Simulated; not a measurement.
## SiO2 (within 0.1 Å of C222₁, No. 20, 12 atoms in the cell; start mp-972808; a measured phase of this formula has another space group)

Calculation: r²SCAN (PAW).

Settings: plane-wave cutoff 560 eV, 8×4×8 k mesh (along the axes of the cell as run), Fermi–Dirac smearing 0.01 eV, scalar-relativistic PAW data made under PBE.

Cell (relaxed at this level):

O₂Si is modelled in the orthorhombic space group C222₁ (No. 20), Pearson symbol oS24. Conventional cell: a = 4.9329 Å, b = 8.8149 Å, c = 8.2132 Å, α = 90.00°, β = 90.00°, γ = 90.00°. Si on 8c is coordinated by 4 O at 1.603–1.614 Å (tetrahedral). O1 on 8c is coordinated by 2 Si at 1.612 Å (bent). O2 on 4b sees 2 Si at 1.603 Å (linear). O3 on 4a is surrounded by 2 Si at 1.612 Å (bent). (Neighbours: up to the widest gap in distance over summed covalent radii, below 1.35, at either atom.)
(The calculation used a cell of 12 atoms; values per cell refer to that cell.)

```
Property                        Value
--------  ---------------------------
band gap  6.33 eV (on the SCF k mesh)
```

Computed values are for the static lattice.

Cost on a shared machine: about 16 core-minutes (a rough figure).

A start named mp-… is a Materials Project structure, which need not be a measured phase.
